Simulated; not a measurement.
SrO under load (space group Fm-3m), PBE, rigid bands. Condition of this run: hydrostatic pressure of 7.2 GPa (compression positive) (the target of the relaxation). Band gap 3.26 eV, N_c = 3.22e19 cm⁻³ and N_v = 4.66e20 cm⁻³ at 300 K, conductivity masses of 0.499 mₑ (electrons) and 1.26 mₑ (holes). Take k_BT = 0.02585 eV.

Task: What thermal injection velocity √(2k_BT/πm) limits a ballistic channel?

Result: 7.62e6 cm/s for electrons and 4.79e6 cm/s for holes, a ratio of √(m_h/m_e) = 1.59, for dilute carriers.

Task: Find the intrinsic carrier density and the intrinsic Fermi level.

Result: n_i = √(N_c N_v) exp(−E_g/2k_BT) = 1.22e20 × exp(−63.05) = 5.1e-8 cm⁻³. The level lies (k_BT/2) ln(N_v/N_c) = 35 meV from mid-gap (positive towards the conduction band). Each 0.1 eV added to the gap lowers n_i by a factor of 6.9.

Task: A film of it is 3 nm thick. Estimate the confinement energies in an infinite well.

Result: ħ²π²/(2m t²) = 0.376 eV·nm²/(m/mₑ × t²) gives 83.7 meV for electrons and 33.2 meV for holes, so the gap would widen to about 3.38 eV. Finite barriers and nonparabolic bands lower this, and with several valleys or bands the heaviest mass along the normal sets the lowest level, not this average.

Rigid bands with the computed gap, which PBE makes much too small in such an oxide, so the real n_i is lower by many orders of magnitude; masses take one relaxation time for all states. Spin-orbit coupling is left out; where it splits the top of the valence band, N_v and the p-type Seebeck coefficient come out somewhat high without it. Geometry: cell and atoms relaxed with PBEsol.
